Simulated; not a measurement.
**Response to strain in W**

Base system: W in the bcc (W type) structure (space group Im-3m, No. 229; a = 3.184 Å). Axes: x, y, z lie along the cube axes.

Strains are applied to the cell and any free atomic positions relax; under biaxial strain the out-of-plane vector relaxes too; under stress the whole cell relaxes.

All numbers come from DFT with PBE, PAW potentials and a 420 eV plane-wave cutoff, no SOC.

Notes on the quantities. pressure: mean of the normal stresses, compression positive; energy relative to the base: free energy F.

```tsv
variant	space group	pressure	energy relative to the base	shortest interatomic distance
base	Im-3m (No. 229)	0.0 GPa	0 meV/atom	2.757 Å
biaxial strain −2.27 %, plane normal [001], relaxed out of plane	I4/mmm (No. 139)	[?]	[?]	2.732 Å
biaxial strain +1.11 %, plane normal [110], relaxed out of plane	Fmmm (No. 69)	-3.8 GPa	+6.6 meV/atom	2.751 Å
isotropic strain −1.28 %	Im-3m (No. 229)	12.8 GPa	+24 meV/atom	2.722 Å
uniaxial stress, 5 GPa compression along z	I4/mmm (No. 139)	–	+2.8 meV/atom	2.752 Å
tensor shear ε_xz = +0.86 %	Fmmm (No. 69)	0.1 GPa	+2.2 meV/atom	[?]
```

Q: Some entries are withheld; estimate them.

A: 
- biaxial strain −2.27 %, plane normal [001], relaxed out of plane, pressure: 9.3 GPa
- biaxial strain −2.27 %, plane normal [001], relaxed out of plane, energy relative to the base: +32 meV/atom
- tensor shear ε_xz = +0.86 %, shortest interatomic distance: 2.741 Å

Without a gap, meshes like the base's 20×20×20 leave anisotropic stresses uncertain by several tenths of a GPa, and small strain energies with them. Stability under load was not tested beyond the relaxation. All final runs are without spin polarisation.
